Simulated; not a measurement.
Start of a relaxation of (MgTe)8/(CdTe)8 zinc blende (110) superlattice on MgTe (MgTe held in this type, which need not be the stable form):

```
CELL_PARAMETERS angstrom
      4.60327     0.00000     0.00000
      0.00000     6.51000     0.00000
      0.00000     0.00000    37.35504
ATOMIC_POSITIONS crystal
  Mg 0.00000 0.00000 0.00000
  Te 0.50000 0.25000 0.00000
  Mg 0.50000 0.50000 0.06161
  Te 0.00000 0.75000 0.06161
  Mg 0.00000 0.00000 0.12323
  Te 0.50000 0.25000 0.12323
  Mg 0.50000 0.50000 0.18485
  Te 0.00000 0.75000 0.18485
  Mg 0.00000 0.00000 0.24646
  Te 0.50000 0.25000 0.24646
  Mg 0.50000 0.50000 0.30808
  Te 0.00000 0.75000 0.30808
  Mg 0.00000 0.00000 0.36969
  Te 0.50000 0.25000 0.36969
  Mg 0.50000 0.50000 0.43131
  Te 0.00000 0.75000 0.43131
  Cd 0.00000 0.00000 0.49381
  Te 0.50000 0.25000 0.49381
  Cd 0.50000 0.50000 0.55719
  Te 0.00000 0.75000 0.55719
  Cd 0.00000 0.00000 0.62058
  Te 0.50000 0.25000 0.62058
  Cd 0.50000 0.50000 0.68396
  Te 0.00000 0.75000 0.68396
  Cd 0.00000 0.00000 0.74735
  Te 0.50000 0.25000 0.74735
  Cd 0.50000 0.50000 0.81073
  Te 0.00000 0.75000 0.81073
  Cd 0.00000 0.00000 0.87412
  Te 0.50000 0.25000 0.87412
  Cd 0.50000 0.50000 0.93750
  Te 0.00000 0.75000 0.93750
```

Method: PBE (plane waves to 420 eV, PAW). Spin–orbit coupling is left out. Its k-point mesh 5×4×1, Fermi–Dirac width 0.01 eV.

Held fixed: cell quantities a, b, angles; free forces relaxed under 0.02 eV/Å.

Task: What does it relax into, and how much energy is released?

Result: The energy falls by 0.033 eV, and the end has space group Pmn2_1, which the start had and the run cannot lower.

```
CELL_PARAMETERS angstrom
      4.60327     0.00000     0.00000
      0.00000     6.51000     0.00000
      0.00000     0.00000    37.39623
ATOMIC_POSITIONS crystal
  Mg 0.00000 0.99884 0.00043
  Te 0.50000 0.24619 0.00081
  Mg 0.50000 0.49867 0.06196
  Te 0.00000 0.74789 0.06184
  Mg 0.00000 0.99815 0.12337
  Te 0.50000 0.24795 0.12341
  Mg 0.50000 0.49822 0.18491
  Te 0.00000 0.74814 0.18489
  Mg 0.00000 0.99822 0.24640
  Te 0.50000 0.24814 0.24642
  Mg 0.50000 0.49815 0.30794
  Te 0.00000 0.74795 0.30789
  Mg 0.00000 0.99867 0.36935
  Te 0.50000 0.24789 0.36946
  Mg 0.50000 0.49884 0.43087
  Te 0.00000 0.74619 0.43049
  Cd 0.00000 0.99800 0.49327
  Te 0.50000 0.25601 0.49314
  Cd 0.50000 0.49843 0.55686
  Te 0.00000 0.75514 0.55690
  Cd 0.00000 0.99890 0.62039
  Te 0.50000 0.25526 0.62040
  Cd 0.50000 0.49892 0.68390
  Te 0.00000 0.75529 0.68390
  Cd 0.00000 0.99892 0.74741
  Te 0.50000 0.25529 0.74741
  Cd 0.50000 0.49890 0.81091
  Te 0.00000 0.75526 0.81091
  Cd 0.00000 0.99843 0.87445
  Te 0.50000 0.25514 0.87440
  Cd 0.50000 0.49800 0.93803
  Te 0.00000 0.75601 0.93817
```
